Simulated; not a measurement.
Rh: Rh → Bi

Base system: Rh in the fcc (Cu type) structure (space group Fm-3m, No. 225; a = 3.8301 Å).

One thing is altered: Bi takes the place of Rh on all its sites, then cell and atoms are relaxed.

Computed with DFT with PBE, PAW potentials and a 420 eV plane-wave cutoff, spin-orbit coupling left out. Γ-centred 16×16×16 mesh, Fermi–Dirac width 0.05 eV, for the changed cell.

```json
[
 {"quantity": "volume per atom", "base": "14.05 Å³", "changed": "31.80 Å³", "shift": "+17.75 Å³"},
 {"quantity": "density", "base": "12.17 g/cm³", "changed": "10.91 g/cm³", "shift": "-1.252 g/cm³"},
 {"quantity": "space group", "base": "Fm-3m (No. 225)", "changed": "Fm-3m (No. 225)", "shift": "–"},
 {"quantity": "shortest interatomic distance", "base": "2.708 Å", "changed": "3.556 Å", "shift": "+0.848 Å"},
 {"quantity": "band gap", "base": "zero", "changed": "zero", "shift": "–"}
]
```

Cost of the whole job for the changed cell (relaxation, final SCF and bands): around 16 core-seconds (rough).

Stability against distortions was not tested. As relaxed here, Bi is a hypothetical phase, not in the database extracts checked. The final runs are not spin-polarised.
